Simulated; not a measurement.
System: PbI₂ (P3m1, No. 156). Method: PBE0 (PAW).

Settings: plane-wave cutoff 460 eV, 6×6×1 k mesh (along the axes of the cell as run), Fermi–Dirac smearing 0.01 eV, scalar-relativistic PAW data made under PBE.

Cell (relaxed with PBEsol):

PbI₂ is modelled in the trigonal space group P3m1 (No. 156), Pearson symbol hP9. Lattice parameters: a = b = 4.541 Å, c = 21.273 Å, α = β = 90.00°, γ = 120.00°. Pb1 on 1a has 6 I at 3.216 Å (octahedral). Pb2 on 1b has 6 I at 3.215 Å (octahedral). Pb3 on 1b is coordinated by 6 I at 3.216 Å (octahedral). I1 on 1c has 3 Pb at 3.215 Å (trigonal pyramidal). I2 on 1c is surrounded by 3 Pb at 3.216 Å (trigonal pyramidal). I3 on 1b is surrounded by 3 Pb at 3.216 Å (trigonal pyramidal). I4 on 1a is coordinated by 3 Pb at 3.216 Å (trigonal pyramidal). I5 on 1a is surrounded by 3 Pb at 3.216 Å (trigonal pyramidal). 1 further independent sites are not listed. (Neighbours: up to the widest gap in distance over summed covalent radii, below 1.35, at either atom; cation-cation and far metal-metal contacts left out.)

Give the computed band gap and direct gap at Γ.


* **band gap**: 3.61 eV
* **direct gap at Γ**: 3.80 eV

Note: the cell comes from a level without a dispersion term, which matters for the spacing of layers, chains or molecules; cell and atoms aren't relaxed at this level (largest force component 0.06 eV/Å, pressure 1.2 GPa).

Spin–orbit coupling is not included; with these elements it can move the gap by several tenths of an eV or more.

Static lattice: no zero-point or thermal effects.

It cost about 20 core-minutes (a rough figure) of CPU time.
